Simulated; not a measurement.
# AlH3 (R-3c, No. 167; start mp-23933): properties by level of theory

```json
[
 {"level (code)": "LDA", "lattice parameter a (Å)": "4.294", "lattice parameter c (Å)": "11.687", "formation enthalpy (eV/atom)": "-0.133"},
 {"level (code)": "PBE", "lattice parameter a (Å)": "4.489", "lattice parameter c (Å)": "11.845", "formation enthalpy (eV/atom)": "-0.003"},
 {"level (code)": "PBEsol", "lattice parameter a (Å)": "4.344", "lattice parameter c (Å)": "11.772", "formation enthalpy (eV/atom)": "-0.031"},
 {"level (code)": "PBE-D3(BJ)", "lattice parameter a (Å)": "4.340", "lattice parameter c (Å)": "11.735", "formation enthalpy (eV/atom)": "-0.027"},
 {"level (code)": "PBE-D4", "lattice parameter a (Å)": "4.361", "lattice parameter c (Å)": "11.760", "formation enthalpy (eV/atom)": "-0.019"}
]
```

Caveats: the relaxation could not lower the start's symmetry, so the cell can be a saddle point above a distorted one (LDA, PBE, PBEsol, PBE-D3(BJ), PBE-D4). The program's density-functional and Hartree–Fock values are scalar-relativistic unless marked +SOC, with PAW data made under PBE.

Computed values are for the static lattice.

A start named mp-… is a Materials Project structure, which can be a computed phase never made.

The program is an electronic-structure code.
